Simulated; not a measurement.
# Point defect Y on the B site + N vacancy (Y_B+V_N) in zinc-blende BN

Method: PBE, PAW (plane waves to 420 eV). A supercell of 64 sites (2×2×2 repeats of a cell of 8 atoms) was used; the energies come from a 2×2×2 shifted sampling of its zone. Sites at the start: the B site; N 1.57 Å away. Energies of charged states are corrected for periodic images (point charge plus alignment at distant sites). Dielectric constants: PBE linear response of the host. Host gap at this level: 4.46 eV. Finite-size and sampling errors can reach tenths of an eV here. Levels are measured in PBE's own, too narrow, gap. Spin–orbit coupling is left out. Each state is the lowest found from its start.

Formation energies E_f are given with the Fermi level at the valence-band maximum. Chemical conditions: B-rich (Δμ(B) = 0.00 eV, Δμ(N) = -2.35 eV, Δμ(Y) = -1.05 eV, bounded by YN (Fm-3m); only phases computed here count, gases as isolated molecules at 0 K); N-rich (Δμ(B) = -2.35 eV, Δμ(N) = 0.00 eV, Δμ(Y) = -3.40 eV, bounded by YN (Fm-3m); only phases computed here count, gases as isolated molecules at 0 K). Reference phases: B: alpha boron, N: N2 molecule in a box, Y: hcp Y.

The name describes the start; the neighbours show where the atoms ended.

Charges with a result: +2, +1, 0, −1. Others weren't obtained, and one of them could lie lower, also by skipping a charge.

| charge | moment (μB) | largest move off a lattice site (Å) | neighbours of the last Y atom of the defect at the end (Å) | image correction with alignment (eV) | E_f, B-rich (eV) | E_f, N-rich (eV) |
|---|---|---|---|---|---|---|
| +2 | 1.0 | 0.64 | N 2.08, N 2.08, N 2.08, B 2.42, B 2.42, B 2.42 | 2.06 | 6.81 | 9.16 |
| +1 | not spin-polarised | 0.49 | N 2.05, N 2.05, N 2.05, B 2.39, B 2.39, B 2.39 | 0.74 | 7.78 | 10.13 |
| 0 | 1.0 | 0.58 | N 2.04, N 2.04, N 2.16, B 2.25, B 2.37, B 2.37 | 0.00 | 10.68 | 13.03 |
| −1† | not spin-polarised | 0.65 | N 2.05, N 2.05, B 2.14, N 2.23, B 2.34, B 2.34, B 2.44, B 2.44 (the shell may go on) | -0.09 | – | – |

† Not settled in this cell, so no level is given: charge −1: no spin-polarised start tried.

Transition levels above the valence-band maximum: ε(+2/+1) = 0.97 eV; ε(+1/0) = 2.90 eV. With a charge missing or unsettled, these needn't be thermodynamic levels.

Flagged in the runs: a doubtful potential alignment, a strain field that reaches the edge of the cell.

All states together cost around 40 core-minutes (rough).
